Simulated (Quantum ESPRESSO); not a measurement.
# Worked example: self-consistent single point of MgAl3 (P6_3/mmc, 8 atoms in the cell) in Quantum ESPRESSO

Method of the run: LDA (PZ), GBRV 1.5 ultrasoft (LDA) pseudopotentials (plane waves; Quantum ESPRESSO).

Input as run:

```fortran
&CONTROL
 calculation = 'scf'
 prefix = 'run'
 outdir = './out'
 pseudo_dir = './'
 tprnfor = .true.
 tstress = .true.
/
&SYSTEM
 ibrav = 4
 celldm(1) = 11.0524981389
 celldm(3) = 0.797829595381
 nat = 8
 ntyp = 2
 ecutwfc = 40
 ecutrho = 200
 occupations = 'smearing'
 smearing = 'cold'
 degauss = 0.019992
/
&ELECTRONS
 conv_thr = 1.0d-9
/
ATOMIC_SPECIES
Mg    24.3050  mg_lda_v1.4.uspp.F.UPF
Al    26.9815  al_lda_v1.uspp.F.UPF
ATOMIC_POSITIONS {crystal}
Mg    0.3333333333    0.6666666667    0.7500000000
Mg    0.6666666667    0.3333333333    0.2500000000
Al    0.3223700000    0.1611850000    0.7500000000
Al    0.6776300000    0.8388150000    0.2500000000
Al    0.1611850000    0.3223700000    0.2500000000
Al    0.8388150000    0.6776300000    0.7500000000
Al    0.8388150000    0.1611850000    0.7500000000
Al    0.1611850000    0.8388150000    0.2500000000
K_POINTS {automatic}
5 5 6  0 0 0
```

Output (repeated stretches shortened):

```
     G-vector sticks info
     --------------------
     sticks:   dense  smooth     PW     G-vecs:    dense   smooth      PW
     Sum        1675    1345    385                44553    31919    4999

     bravais-lattice index     =            4
     lattice parameter (alat)  =      11.0525  a.u.
     unit-cell volume          =     932.8721 (a.u.)^3
     number of atoms/cell      =            8
     number of atomic types    =            2
     number of electrons       =        38.00
     number of Kohn-Sham states=           23
     kinetic-energy cutoff     =      40.0000  Ry
     charge density cutoff     =     200.0000  Ry
     scf convergence threshold =      1.0E-09
     mixing beta               =       0.7000
     number of iterations used =            8  plain     mixing
     Exchange-correlation= SLA  PZ   NOGX NOGC
                           (   1   1   0   0   0   0   0)

     crystal axes: (cart. coord. in units of alat)
               a(1) = (   1.000000   0.000000   0.000000 )
               a(2) = (  -0.500000   0.866025   0.000000 )
               a(3) = (   0.000000   0.000000   0.797830 )

     reciprocal axes: (cart. coord. in units 2 pi/alat)
               b(1) = (  1.000000  0.577350 -0.000000 )
               b(2) = (  0.000000  1.154701  0.000000 )
               b(3) = (  0.000000 -0.000000  1.253400 )

     ./mg_lda_v1.4.uspp.F.UPF
     Pseudo is Ultrasoft, Zval = 10.0
     Using radial grid of  821 points,  7 beta functions with:
     Q(r) pseudized with  8 coefficients,  rinner =    1.200   1.200   1.200
                                                       1.200   1.200

     ./al_lda_v1.uspp.F.UPF
     Pseudo is Ultrasoft + core correction, Zval =  3.0
     Using radial grid of  893 points,  3 beta functions with:
     Q(r) pseudized with  8 coefficients,  rinner =    0.900   0.900   0.900
                                                       0.900   0.900

     atomic species   valence    mass     pseudopotential
     Mg               10.00    24.30500     Mg( 1.00)
     Al                3.00    26.98150     Al( 1.00)

     24 Sym. Ops., with inversion, found (12 have fractional translation)

   Cartesian axes

     site n.     atom                  positions (alat units)
         1        Mg     tau(   1) = (  -0.0000000   0.5773503   0.5983722  )
         2        Mg     tau(   2) = (   0.5000000   0.2886751   0.1994574  )
         3        Al     tau(   3) = (   0.2417775   0.1395903   0.5983722  )
         4        Al     tau(   4) = (   0.2582225   0.7264351   0.1994574  )
         5        Al     tau(   5) = (   0.0000000   0.2791806   0.1994574  )
         6        Al     tau(   6) = (   0.5000000   0.5868448   0.5983722  )
         7        Al     tau(   7) = (   0.7582225   0.1395903   0.5983722  )
         8        Al     tau(   8) = (  -0.2582225   0.7264351   0.1994574  )

     number of k points=    20  Marzari-Vanderbilt smearing, width (Ry)=  0.0200
                       cart. coord. in units 2pi/alat
        k(    1) = (   0.0000000   0.0000000   0.0000000), wk =   0.0133333
        k(    2) = (   0.0000000   0.0000000   0.2089001), wk =   0.0266667
        k(    3) = (   0.0000000   0.0000000   0.4178002), wk =   0.0266667
   [... 17 lines left out ...]

     Dense  grid:    44553 G-vectors     FFT dimensions: (  50,  50,  40)

     Smooth grid:    31919 G-vectors     FFT dimensions: (  45,  45,  36)

     Initial potential from superposition of free atoms

     starting charge      37.3864, renormalised to      38.0000

     Self-consistent Calculation

     iteration #  1     ecut=    40.00 Ry     beta= 0.70
     Davidson diagonalization with overlap
     ethr =  1.00E-02,  avg # of iterations =  3.5

     Threshold (ethr) on eigenvalues was too large:
     Diagonalizing with lowered threshold

     Davidson diagonalization with overlap
     ethr =  6.55E-04,  avg # of iterations =  2.6

     total energy              =    -289.91094162 Ry
     estimated scf accuracy    <       0.23219490 Ry

     iteration #  2     ecut=    40.00 Ry     beta= 0.70
     Davidson diagonalization with overlap
     ethr =  6.11E-04,  avg # of iterations =  3.0

     total energy              =    -289.94952895 Ry
     estimated scf accuracy    <       0.10990221 Ry

     iteration #  3     ecut=    40.00 Ry     beta= 0.70
     Davidson diagonalization with overlap
     ethr =  2.89E-04,  avg # of iterations =  2.3

     total energy              =    -289.97754238 Ry
     estimated scf accuracy    <       0.01306847 Ry

   [... 4 blocks of this kind left out ...]

     iteration #  8     ecut=    40.00 Ry     beta= 0.70
     Davidson diagonalization with overlap
     ethr =  6.83E-11,  avg # of iterations =  3.9

     total energy              =    -289.97972532 Ry
     estimated scf accuracy    <          2.9E-09 Ry

     iteration #  9     ecut=    40.00 Ry     beta= 0.70
     Davidson diagonalization with overlap
     ethr =  7.71E-12,  avg # of iterations =  2.2

     End of self-consistent calculation

          k = 0.0000 0.0000 0.0000 (  3977 PWs)   bands (ev):

   -67.8832 -67.8831 -35.3285 -35.3278 -35.3243 -35.3243 -35.3235 -35.3235
    -2.9950   2.1223   2.1223   2.6648   2.9958   2.9958   3.0794   3.4975
     4.4558   7.9319   7.9319   9.2244   9.2620   9.2620   9.3934

          k = 0.0000 0.0000 0.2089 (  3984 PWs)   bands (ev):

   -67.8832 -67.8831 -35.3285 -35.3279 -35.3242 -35.3242 -35.3235 -35.3235
    -2.8067   1.5811   2.3049   2.3049   2.8303   3.1728   3.1728   3.7945
     6.0933   6.5602   6.5602   7.4043   7.4043   7.6630   8.5077

   [... 18 blocks of this kind left out ...]

     the Fermi energy is     7.3441 ev

!    total energy              =    -289.97972532 Ry
     estimated scf accuracy    <          1.2E-10 Ry
     smearing contrib. (-TS)   =      -0.00047482 Ry
     internal energy E=F+TS    =    -289.97925050 Ry

     The total energy is F=E-TS. E is the sum of the following terms:
     one-electron contribution =    -218.18243897 Ry
     hartree contribution      =     114.59656472 Ry
     xc contribution           =     -58.24491162 Ry
     ewald contribution        =    -128.14846463 Ry

     convergence has been achieved in   9 iterations

     Forces acting on atoms (cartesian axes, Ry/au):

     atom    1 type  1   force =    -0.00000000   -0.00000000    0.00000000
     atom    2 type  1   force =     0.00000000    0.00000000   -0.00000000
     atom    3 type  2   force =    -0.00317812   -0.00183489   -0.00000000
     atom    4 type  2   force =     0.00317812    0.00183489   -0.00000000
     atom    5 type  2   force =     0.00000000   -0.00366977   -0.00000000
     atom    6 type  2   force =     0.00000000    0.00366977    0.00000000
     atom    7 type  2   force =     0.00317812   -0.00183489    0.00000000
     atom    8 type  2   force =    -0.00317812    0.00183489   -0.00000000

     Total force =     0.008989     Total SCF correction =     0.000012

          total   stress  (Ry/bohr**3)                   (kbar)     P=       -7.86
  -0.00013818  -0.00000000   0.00000000          -20.33       -0.00        0.00
  -0.00000000  -0.00013818   0.00000000           -0.00      -20.33        0.00
   0.00000000   0.00000000   0.00011600            0.00        0.00       17.06

   JOB DONE.
```

The run converged in 9 iterations.

The starting cell comes from a database of computed structures (which also holds hypothetical and non-ambient phases and stackings), without a prior relaxation at this level.

Cost on one core of a shared machine: roughly 50 s.
